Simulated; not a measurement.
Li on the 1x1 (111) surface of fcc Ni, ferromagnetic, one in a 1x1 cell, energies for each (5.4 Å²). Energies are against an atom of bcc Li, without zero-point or thermal terms; each row is named by its start.

Calculation: PBE (plane waves to 420 eV, PAW).

Set-up: 5 atoms, 6.0 Å thick at the start under the adsorbate (thin: gaps and levels are the slab's own); mesh 14x14x1; 0.1 eV smearing; dipole correction on; 2 atoms held, the rest relaxed; each run with such symmetry as its start has; spin-polarised, no spin-orbit, no U, no dispersion correction.

A negative adsorption energy means that the adsorbate is more stable on the surface than in its reference. Starts that drift may end in the same place. Heights count from the host atoms within 0.3 Å of the top one.

| starting site | E_ads (eV) | height (Å) | nearest host atom (Å) | bonded to | Δ work function (eV) | lateral drift (Å) | moment (μB) |
|---|---|---|---|---|---|---|---|
| top Ni | 0.04 | 2.28 | Ni 2.28 | Ni | -0.70 | 0.0 | 2.3 |
| hollow Ni-Ni-Ni over Ni at depth 2.0 Å | -0.25 | 2.01 | Ni 2.47 | 3 Ni | -0.96 | 0.0 | 2.2 |
| hollow Ni-Ni-Ni over Ni at depth 4.0 Å | -0.25 | 2.01 | Ni 2.47 | 3 Ni | -0.96 | 0.0 | 2.2 |
| bridge Ni-Ni (span 2.5 Å) | -0.25 | 2.01 | Ni 2.47 | 3 Ni | -0.96 | 0.7 | 2.2 |
